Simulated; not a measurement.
Substrate model: beta-cristobalite SiO2(100) with geminal silanols, 2x2 cell, lowest Si atoms H-capped and held; cell 10.3 x 10.3 Å; in-plane lattice constant set by hand; about 5 Å thick over the host's atoms, 20 atoms held. The numbers are results of PBE-D3(BJ) (plane waves to 420 eV, PAW), not measurements. Sampling: 1x1x1 k points. The slab states were run without spin polarisation. No Hubbard U. Slab thickness, cell and mesh are as stated and are not converged limits. No zero-point or entropy terms are included. Each state was relaxed from one prepared geometry.

End state of this step: the surface fragment of TDMAT exchanges a second ligand with a neighbouring O-H group. Atoms near the product:

```csv
atom,x (Å),y (Å),z (Å)
Si(2),-5.027,10.712,5.722
Si(3),-4.887,5.526,5.709
O(19),-4.650,6.946,4.950
H(37),1.542,10.983,7.449
O(38),-1.151,11.085,6.675
H(39),-1.221,10.621,7.530
H(41),-3.659,8.669,8.110
O(42),-0.940,5.915,6.801
H(43),-1.872,5.693,6.558
O(44),-6.266,10.945,6.754
O(46),-3.719,10.241,6.568
H(47),-2.846,10.638,6.358
O(48),-3.369,5.032,6.173
H(49),-3.291,4.089,6.381
O(50),-5.833,5.736,6.993
Ti(a0),2.850,5.614,7.854
N(a1),2.931,4.266,9.192
C(a2),3.161,2.931,8.684
H(a3),3.272,2.927,7.591
H(a4),4.076,2.474,9.102
H(a5),2.316,2.253,8.936
C(a6),2.789,4.325,10.629
H(a7),2.619,5.359,10.952
H(a8),1.939,3.708,10.977
H(a9),3.696,3.948,11.140
N(a10),-3.458,8.512,9.099
C(a11),-2.515,9.518,9.541
H(a12),-2.383,9.465,10.633
H(a13),-1.490,9.399,9.103
H(a14),-2.897,10.517,9.294
C(a15),-2.994,7.150,9.328
H(a16),-2.922,6.966,10.412
H(a17),-3.721,6.439,8.913
H(a18),-2.007,6.929,8.877
N(a28),2.437,7.193,8.787
C(a29),1.054,7.502,9.111
H(a30),0.919,7.597,10.204
H(a31),0.747,8.455,8.646
H(a32),0.372,6.723,8.746
C(a33),3.384,8.191,9.248
H(a34),3.191,9.173,8.782
H(a35),3.312,8.318,10.344
H(a36),4.421,7.916,9.017
```

Task: What energy does it take to move HNMe2 into the gas, one a cell, with the surface relaxed behind it, and what are its closest contacts before it leaves?

Result: 0.46 eV. Its closest contacts to the rest of the cell: H(a13)...H(39) 2.01 Å, H(41)...O(46) 2.20 Å, H(a18)...H(a32) 2.39 Å.

Here TDMAT is Ti(NMe2)4; HNMe2 is dimethylamine. The cristobalite slab is an idealised model of a hydroxylated silica surface, not a relaxed bulk phase.
